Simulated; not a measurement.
Start from TiC in the rock salt structure (space group Fm-3m, No. 225; relaxed with 0.1 eV smearing).

```
CELL_PARAMETERS angstrom
      0.00000     2.14668     2.14668
      2.14668     0.00000     2.14668
      2.14668     2.14668     0.00000
ATOMIC_POSITIONS crystal
  C  0.00000 0.00000 0.00000
  Ti 0.50000 0.50000 0.50000
```

Calculations: unnamed code, PBEsol, PAW, cutoff 420 eV, no SOC.

For the base:

| Quantity | Value |
|---|---|
| Pressure | 0.0 GPa |
| Band gap | zero |

Modification: the cell is scaled by 0.9876 in all directions; the atoms relax in the strained cell.

Q: What happens to the energy relative to the base?

A: The energy rises by 12 meV/atom.

Q: What does the calculation give for the pressure after the change?

A: The pressure goes from zero to 10.8 GPa.

Q: What does the calculation give for the band gap after the change?

A: The band gap stays zero.

Each relaxation kept the symmetry of its starting cell; stability was not tested. Run without spin polarisation: TiC.
